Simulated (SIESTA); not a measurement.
# Short convergence ladders for a (111) slab of HfO2 (cut from a parent of space group no. 225; 6 atoms in the cell)

```yaml
crystal:
  lattice:
    - [3.58133, 0.00000, 0.00000]
    - [1.79066, 3.10152, 0.00000]
    - [0.00000, 0.00000, 18.38619]
  atoms:
    - { symbol: Hf, position: [0.66667, 0.66667, 0.42048] }
    - { symbol: Hf, position: [0.00000, 0.00000, 0.57952] }
    - { symbol: O, position: [0.33333, 0.33333, 0.38072] }
    - { symbol: O, position: [0.00000, 0.00000, 0.46024] }
    - { symbol: O, position: [0.66667, 0.66667, 0.53976] }
    - { symbol: O, position: [0.33333, 0.33333, 0.61928] }
```

Base method: GGA PBE, numerical atomic orbitals DZP, PseudoDojo PBE standard norm-conserving potentials (rewritten from UPF to PSML) in SIESTA.

Base settings: XC.functional = GGA; XC.authors = PBE; potentials = PseudoDojo PBE standard; PAO.BasisSize = DZP; PAO.EnergyShift = 0.005 Ry; MeshCutoff = 350 Ry; kgrid.MonkhorstPack = 4 4 1; OccupationFunction = FD; ElectronicTemperature = 232.09 K; MaxSCFIterations = 150.

Core times come from one kind of shared machine, to one figure; runs under 30 s give none.

**The vacuum**

The mesh stays at the base's, so the ladder's end is converged at best in this setting alone.

Only quantities that move along the ladder and can be compared are tabulated; forces are left out, as grid noise moves with the cell.

```csv
vacuum between outermost atoms (Å),free energy less the last step's (meV/atom),gap on the mesh (eV)
3.0,-4.07,4.005
4.0,-9.39,4.170
5.0,-0.33,4.186
6.0,0.02,4.187
7.0,-0.06,4.187
8.0,0.01,4.187
10.0,0.09,4.187
12.0,-0.01,4.187
14.0,-0.02,4.187
17.0,-0.01,4.187
20.0,-0.03,4.187
25.0,-0.04,4.187
30.0,0.00,4.187
```

Smallest vacuum between outermost atoms (Å) that holds the free energy within 2 meV/atom of the last step, with all finer ones: 5.0; the step before is off by 9.4 meV/atom.

Smallest vacuum between outermost atoms (Å) that holds the gap on the mesh within 0.05 eV of the last step, with all finer ones: 4.0; the step before is off by 0.18 eV.

**The cutoff of the real-space grid**

The mesh stays at the base's, so the ladder's end is converged at best in this setting alone.

Only quantities that move along the ladder and can be compared are tabulated.

```tsv
MeshCutoff	free energy less the last step's (meV/atom)	largest difference of a force vector from the last step's (eV/Å)	core time / last (rough)
175 Ry (184 Ry used)	2.37	0.018	–
210 Ry (215 Ry used)	1.70	0.012	–
245 Ry (259 Ry used)	1.63	0.005	0.3
298 Ry (301 Ry used)	0.92	0.006	–
350 Ry (372 Ry used)	0.76	0.003	0.5
420 Ry (460 Ry used)	0.44	0.004	0.4
525 Ry (536 Ry used)	0.08	0.005	0.6
700 Ry (718 Ry used)	0.00	0.000	1
```

Coarsest MeshCutoff that holds the forces within 0.01 eV/Å of the last step, with all finer ones: 245 Ry (259 Ry used), at about 0.3 of the last step's time; the step before is off by 0.012 eV/Å.

Coarsest MeshCutoff that holds the free energy within 2 meV/atom of the last step, with all finer ones: 210 Ry (215 Ry used); the step before is off by 2.4 meV/atom.

On the base run: the starting cell has typed, rounded lattice constants, without a prior relaxation at this level. The slab is cut from that crystal, and its faces are unrelaxed. Its lattice was rescaled by up to half a per cent. Spin-orbit coupling is off. Spin polarisation is off, though cut faces can carry moments; a gap of a slab can lie between surface states. Values carry the incompleteness of an atom-centred basis.
